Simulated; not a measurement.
Consider the energy of the reaction as written. Reaction: 1/3 cell B → cell A. The sign is products less reactants.

Cell A: a layer of GeP3 (R-3m), 8 atoms, hexagonal cell of 7.03 Å (42.9 Å²), symmetry P-3m1 within 0.02 Å, 1.2 Å thick under 16 Å of vacuum, in-plane vectors held at the crystal's; planes from bottom to top: GeP3 × 2; all atoms within 0.5 Å of the crystal's sites, so no reconstruction; spin state with PBE: run without spin, k-point mesh 5×5×1.
```yaml
crystal:
  lattice:
    - [7.03448, 0.00000, 0.00000]
    - [-3.51724, 6.09204, 0.00000]
    - [0.00000, 0.00000, 17.22540]
  atoms:
    - { symbol: Ge, position: [0.00000, 0.00000, 0.47789] }
    - { symbol: P, position: [0.97363, 0.48681, 0.46392] }
    - { symbol: P, position: [0.51319, 0.48681, 0.46392] }
    - { symbol: P, position: [0.51319, 0.02637, 0.46392] }
    - { symbol: P, position: [0.82015, 0.17985, 0.53608] }
    - { symbol: P, position: [0.35970, 0.17985, 0.53608] }
    - { symbol: P, position: [0.82015, 0.64030, 0.53608] }
    - { symbol: Ge, position: [0.33333, 0.66667, 0.52211] }
```

Cell B: a slab of GeP3 (R-3m) cut along (0001), 24 atoms, hexagonal cell of 7.03 Å (42.9 Å²), symmetry P-3m1 within 0.02 Å, 7.9 Å thick under 16 Å of vacuum, in-plane vectors held at the crystal's; planes from bottom to top: GeP3 × 6, in three layers, joined by Ge–P contacts longer than the bonds within a layer; all atoms within 0.5 Å of the crystal's sites, so no reconstruction; spin state with PBE: run without spin, k-point mesh 5×5×1.
```xyz
24
Lattice="7.0345 0.0000 0.0000 -3.5172 6.0920 0.0000 0.0000 0.0000 23.5746" Properties=species:S:1:pos:R:3 pbc="T T T"
Ge     0.0000     0.0000     7.8479
P      5.2028     3.0038     8.0341
P      1.8317     3.0038     8.0341
P      3.5172     0.0844     8.0341
P      5.1930     1.0632     9.1467
P      1.8415     1.0632     9.1467
P      3.5172     3.9657     9.1467
Ge     0.0000     4.0614     9.2275
Ge     3.5172     2.0307    11.1232
P      1.6635     5.0218    11.2273
P      0.0000     2.1405    11.2273
P     -1.6635     5.0218    11.2273
P      0.0000     5.9822    12.3474
P      1.6635     3.1009    12.3474
P     -1.6635     3.1009    12.3474
Ge     0.0000     0.0000    12.4514
Ge     0.0000     4.0614    14.3471
P      5.3587     0.9675    14.4279
P      3.5172     4.1570    14.4279
P      1.6758     0.9675    14.4279
P      1.8317     5.1189    15.5405
P      0.0000     1.9463    15.5405
P     -1.8317     5.1189    15.5405
Ge     3.5172     2.0307    15.7267
```

Computed with an electronic-structure code (plane waves, PAW), its PAW set soft_1, cutoff 420 eV. The structures are at rest with PBE+D3(BJ), within the held lattices; other levels are single points on them. Neutral cells; Fermi-Dirac smearing of at most 0.05 eV in the solids, energies taken to zero width. The lattices are those relaxed with PBE+D3(BJ), so at other levels the solids can be strained, which adds to the spread. Larger cells are relaxed from a start prepared with the learned potential CHGNet till forces fall under 0.03 eV/Å, which some starts already meet. A dispersion term (D3(BJ), or D4 for r2SCAN) was computed beside these levels and is taken off wherever the name lacks it. Space groups of crystals are read within 0.01 Å. Nuclei at rest; no vibrational terms. No structure search was made; lower ones may exist. No correction for cell size.

Problem. Estimate the value that PBE+D3(BJ) returns for this input.

Solution. 2.59 eV, for 1/3 cell B → cell A.

Problem. List the value at the remaining levels and say how far they part.

Solution. 
```
Level  value (eV)  less PBE+D3(BJ)
-----  ----------  ---------------
PBE          1.49            -1.10
```

The levels shown span 1.10 eV, from PBE (1.49) to PBE+D3(BJ) (2.59).

The program is a quantum-chemistry and plane-wave code.
